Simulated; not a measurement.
# Formation enthalpy of zinc-blende PbTe (model structure) at several levels of theory

No measured value is used here.

```json
[
 {"level (code)": "LDA", "value (eV/atom)": "-0.039"},
 {"level (code)": "PBE", "value (eV/atom)": "-0.218"},
 {"level (code)": "PBEsol", "value (eV/atom)": "___"},
 {"level (code)": "r²SCAN", "value (eV/atom)": "-0.256"},
 {"level (code)": "PBE0", "value (eV/atom)": "-0.259"}
]
```

Q: Some entries are withheld; supply them.

A: 
- PBEsol, value (eV/atom): -0.084

Density-functional levels without +SOC have no spin–orbit coupling, which shifts binding energies of heavy elements. PBE0: exact exchange on metals is sensitive to the k mesh and can open a false gap. Values are at the level's own equilibrium cell; PBE0 at the r²SCAN cell. The program's density-functional and Hartree–Fock values are scalar-relativistic unless marked +SOC, with PAW data made under PBE.

A model structure was made by putting elements into a prototype or built by hand; it is no filed structure, need not be a known phase, and can be a saddle point held by its symmetry.
